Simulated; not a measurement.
Base system: MoSe₂ in the 2H-MoS2 type structure (space group P6_3/mmc, No. 194; a = 3.228 Å, c = 12.347 Å; layered, stacked along the Cartesian z axis).

The change: an isotropic linear strain of +3.28 %, atoms relaxed at fixed cell.

Levels (PAW): PBEsol-D3(BJ) (420 eV, scalar-relativistic without spin-orbit coupling); r2SCAN (500 eV, no SOC); HSE06 (420 eV, spin-orbit coupling left out).

One geometry, relaxed with PBEsol-D3(BJ), under each level:

```csv
level,band gap,lowest conduction level above the VBM at special points
PBEsol-D3(BJ),0.72 eV,K 0.82 eV; H 0.82 eV; M 1.25 eV; L 1.27 eV
r2SCAN,0.86 eV,K 0.89 eV; H 0.89 eV; M 1.34 eV; L 1.36 eV
HSE06,1.24 eV,K 1.24 eV; H 1.24 eV; M 1.81 eV; Γ 2.87 eV
```

Single points use the geometry relaxed with PBEsol-D3(BJ). HSE06 was sampled on its mesh, a few special points and the semilocal edge points, so its gap is an upper bound. No phonon test of stability was made.
